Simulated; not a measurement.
Consider this model of liquid or glassy (it is in mid-quench) hafnia (Hf18O35). The frame is taken from the quench, at a set temperature of 2392 K (mean kinetic temperature of the ramp that ends there 2395 K), run with the CHGNet potential and a short-range wall. O atoms were pushed apart under 1.9 Å during the dynamics, to hinder bonds among them. The volume is set by the preparation, not predicted. It is a model cell: composition and starting density were chosen by hand, and all elements were melted together. Formal charges leave 2 electrons over. Levels lie close to the Fermi energy in this frame, and no moments were tried. The stretch lasted under a few ps.

```xyz
53
Lattice="8.7125 0.0000 0.0000 0.0000 8.7125 0.0000 0.0000 0.0000 8.7125" Properties=species:S:1:pos:R:3 pbc="T T T"
Hf     6.3626     8.4231     5.2532
Hf     6.5301     5.3775     1.5172
Hf     4.1411     3.4414     0.6430
Hf     4.1980     7.8200     2.2764
Hf     0.5376     2.9962     0.4655
Hf     1.6676     4.1892     6.4007
Hf     8.3955     4.9206     3.9513
Hf     0.3890     0.7810     5.6015
Hf     6.9260     3.7903     6.6865
Hf     3.1444     5.4166     3.8805
Hf     4.2899     6.6487     6.7861
Hf     3.2581     0.6853     8.0614
Hf     8.2679     6.6920     7.8824
Hf     8.2254     8.3055     2.5672
Hf     2.2459     6.1582     0.6207
Hf     2.2297     1.9669     3.1742
Hf     5.5092     2.3685     3.6034
Hf     6.5670     0.8028     8.4119
O      6.5014     4.1815     4.3540
O      4.5439     5.2509     0.0747
O      1.3670     5.6666     4.5381
O      4.8144     5.8987     2.4057
O      2.1211     1.4384     1.1129
O      8.6045     4.8681     6.0639
O      4.0822     6.9794     4.7055
O      4.9820     0.1771     7.1874
O      2.6944     3.0660     8.0139
O      5.8235     3.2720     1.9541
O      3.9461     0.6876     3.6088
O      2.4391     7.0037     2.6463
O      8.6003     4.3478     1.7852
O      3.9591     3.2764     3.7668
O      1.7206     6.7722     7.1329
O      0.8377     0.5822     3.6937
O      3.5861     4.6252     6.0802
O      2.4431     4.2486     1.7982
O      0.4016     7.0454     0.9442
O      7.5286     6.4398     2.8634
O      3.6264     7.6341     0.3157
O      5.7744     2.8046     8.0727
O      2.5670     0.6803     6.3359
O      1.2730     4.7987     8.3789
O      8.2039     1.3934     1.5201
O      8.4467     2.3905     7.3250
O      7.4246     4.9077     8.2822
O      6.2688     6.6651     6.6334
O      4.9431     0.8958     1.0725
O      1.2493     3.0499     4.5677
O      7.1439     1.7700     5.2334
O      6.2655     8.5451     3.2042
O      8.1282     7.8929     4.6616
O      6.6772     7.3030     0.5246
O      7.8713     8.5568     7.0848
```

Calculation: PBE, scalar-relativistic without spin-orbit coupling (plane waves to 420 eV, PAW). Sampling: one k-point at (1/4, 1/4, 1/4); Fermi-Dirac width 0.1 eV; no spin polarisation. One k-point is coarse where levels lie close to the Fermi energy, as here: forces can move by some tenths of an eV/Å on a denser mesh.

Q: What static pressure (without the ions' kinetic part) does the frame have on this sampling and cutoff?

A: 1.51 GPa

Q: Give the DFT forces beside those of the CHGNet potential, and the mean absolute difference of the components.

A: 
```csv
atom,Fx,Fy,Fz,Fx CHGNet,Fy CHGNet,Fz CHGNet
Hf1,-1.96,-0.63,0.92,-1.35,-0.77,-0.08
Hf2,0.03,-0.39,-1.63,0.23,-0.06,-1.63
Hf3,-0.01,-0.37,0.36,0.09,-0.19,0.40
Hf4,2.95,2.96,1.30,2.99,2.97,1.27
Hf5,1.76,-0.60,1.56,1.77,-0.10,1.52
Hf6,3.11,0.07,1.12,3.13,0.07,1.40
Hf7,-0.76,-0.76,-1.92,-1.02,-0.43,-2.33
Hf8,1.01,1.03,1.90,1.07,1.02,1.96
Hf9,-0.35,-0.87,-1.16,-0.09,-0.77,-0.70
Hf10,2.59,-1.11,-0.79,2.10,-1.11,-1.02
Hf11,-1.23,-0.87,-0.02,-0.69,-1.64,-0.27
Hf12,-0.39,1.83,1.97,-0.76,2.04,2.27
Hf13,1.01,-0.36,-1.53,0.57,-0.65,-0.52
Hf14,-0.50,-0.29,-1.60,-0.84,-0.40,-2.08
Hf15,-0.60,-0.12,1.26,-0.54,-0.18,1.44
Hf16,2.62,-0.49,-0.85,2.53,-0.41,-1.04
Hf17,3.64,-2.42,0.06,3.05,-2.22,-0.16
Hf18,-1.30,0.64,2.45,-1.59,0.36,2.96
O19,0.82,-0.57,1.72,1.02,-0.41,2.00
O20,-0.22,-0.06,-1.59,-0.52,0.31,-1.55
O21,1.04,0.30,0.19,1.08,0.05,0.12
O22,-0.22,0.10,1.09,-0.28,-0.07,1.07
O23,-0.16,0.76,1.03,-0.20,0.86,0.98
O24,-3.98,0.47,0.25,-4.09,0.34,0.19
O25,1.09,0.13,1.79,1.22,-0.09,2.59
O26,1.71,-0.74,-1.75,2.00,-0.63,-1.55
O27,-0.15,-2.33,-1.01,0.07,-2.63,-0.74
O28,0.44,1.76,-1.63,0.32,1.53,-1.32
O29,-1.51,2.09,-0.26,-1.34,2.24,-0.26
O30,-0.24,-0.41,-1.12,-0.20,-0.65,-1.22
O31,-1.87,-0.51,2.52,-1.69,-0.81,2.14
O32,-4.34,2.04,0.65,-4.34,1.66,0.44
O33,0.56,0.19,1.21,0.60,0.01,1.42
O34,2.43,1.26,-1.08,2.52,1.49,-0.70
O35,0.25,2.25,-1.15,0.23,2.82,-0.96
O36,1.39,-0.38,0.75,1.59,-0.18,0.84
O37,1.06,1.02,0.01,1.35,0.99,-0.24
O38,0.32,-2.46,1.23,0.37,-2.66,1.40
O39,-0.93,-0.81,-1.11,-0.88,-0.65,-1.67
O40,0.32,-0.83,-1.05,0.39,-1.05,-1.41
O41,-3.51,0.49,-2.00,-3.33,0.33,-1.75
O42,-2.37,-1.30,-1.79,-2.36,-1.30,-1.87
O43,-1.27,-0.30,-1.85,-1.20,-0.19,-1.86
O44,0.42,0.83,0.51,0.25,0.67,0.37
O45,-1.31,-0.93,0.84,-1.18,-0.83,0.25
O46,0.06,-0.87,-1.19,-0.90,-0.30,-1.51
O47,-0.11,0.43,-0.99,0.35,0.49,-1.54
O48,-0.75,-0.14,1.04,-0.81,-0.47,0.81
O49,-1.04,-0.90,-0.28,-0.82,-1.26,-0.08
O50,-0.68,1.13,0.22,-0.80,1.26,0.84
O51,0.98,-0.83,1.51,0.53,-0.38,2.29
O52,0.07,1.15,0.02,0.38,1.06,-0.31
O53,0.07,0.72,-0.13,-0.02,0.93,-0.58
```
(forces in eV/Å)
Mean absolute difference 0.234 eV/Å against an r.m.s. DFT component of 1.36 eV/Å.
